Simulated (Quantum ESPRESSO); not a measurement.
Density of states of AlN (P6_3mc, 12 atoms in the cell).

```
CELL_PARAMETERS angstrom
      3.19449     0.00000     0.00000
     -1.59724     2.76651     0.00000
      0.00000     0.00000    15.67521
ATOMIC_POSITIONS crystal
  Al 0.00000 0.00000 0.00000
  Al 0.00000 0.00000 0.50000
  Al 0.66667 0.33333 0.83325
  Al 0.33333 0.66667 0.33325
  Al 0.66667 0.33333 0.16650
  Al 0.33333 0.66667 0.66650
  N  0.00000 0.00000 0.87460
  N  0.00000 0.00000 0.37460
  N  0.66667 0.33333 0.70785
  N  0.33333 0.66667 0.20785
  N  0.66667 0.33333 0.04150
  N  0.33333 0.66667 0.54150
```

Level of theory: PBE, GBRV 1.5 ultrasoft (PBE) pseudopotentials (plane waves; Quantum ESPRESSO 7.5).

SCF settings: ecutwfc = 40 Ry; ecutrho = 200 Ry; occupations = smearing; smearing = gauss; degauss = 0.019992 Ry; potentials = {Al: al_pbe_v1.uspp.F.UPF, N: n_pbe_v1.2.uspp.F.UPF}; K_POINTS = automatic 10 10 2 0 0 0; conv_thr = 1e-10 Ry; mixing_beta = 0.5. Keys of the DOS step: nscf.calculation = nscf; nscf.nbnd = 36; nscf.startingwfc = random; nscf.diago_thr_init = 1e-06; nscf.diagonalization = cg; nscf.K_POINTS = automatic 15 15 3 0 0 0; dos.x.fildos = dos.dat; dos.x.Emin = -15 eV; dos.x.Emax = 30 eV; dos.x.DeltaE = 0.05 eV; dos.x.ngauss = 0; dos.x.degauss = 0.00147 Ry.

The starting cell was generated: these elements placed on a structure prototype, without a prior relaxation; it need not be a known phase or ordering of this composition. Its lattice was rescaled by a random factor within 2.5 % of one.

Total DOS (both spins), as means of the tabulated values in each energy bin; the zero is the program's Fermi level or highest filled level, and the curve is cut to this window:

(E (eV), states/eV/cell): (-7.80, 0.00); (-7.40, 0.44); (-7.00, 2.71); (-6.60, 4.25); (-6.20, 10.8); (-5.80, 5.41); (-5.40, 3.24); (-5.00, 2.55); (-4.60, 7.99); (-4.20, 5.34); (-3.80, 7.76); (-3.40, 10.7); (-3.00, 11.0); (-2.60, 12.0); (-2.20, 4.87); (-1.80, 0.00); (-1.40, 0.00); (-1.00, 0.00); (-0.60, 0.00); (-0.20, 0.00); (0.20, 0.00); (0.60, 0.00); (1.00, 0.00); (1.40, 0.03); (1.80, 0.30); (2.20, 0.66); (2.60, 2.73); (3.00, 2.76); (3.40, 2.80); (3.80, 4.28); (4.20, 5.23); (4.60, 3.07); (5.00, 5.97)

The gap on the 15 15 3 mesh of the DOS step is 3.34 eV.
